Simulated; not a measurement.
Take CsPbBr3 in the cubic perovskite structure (space group Pm-3m, No. 221; a = 5.770 Å) as the base. Axes: x, y, z lie along the cube axes.

Calculations: LDA (plane waves to 420 eV, PAW, spin-orbit coupling left out).

Now apply this change: uniaxial strain ε_zz = −1.80 %, all other strain components held at zero; the atoms relax in the strained cell.

Q: Predict the stress tensor and what it implies for the stiffness.

A: Stress of the strained cell less that of the base (GPa, compression positive):
```
   0.13    0.00    0.00
   0.00    0.13    0.00
   0.00    0.00    1.25
```

Then −Δσ_ii/ε with ε = -0.0180 gives secant stiffness values (nonlinear terms included at this strain): C33 ≈ 69 GPa.

Whether these cells are dynamically stable was not tested. Many cubic perovskites are stable only at high temperature; tilts and polar distortions were not tested. This is not the structure that CsPbBr3 has at room temperature and ambient pressure.

The program is a code for electronic structure.
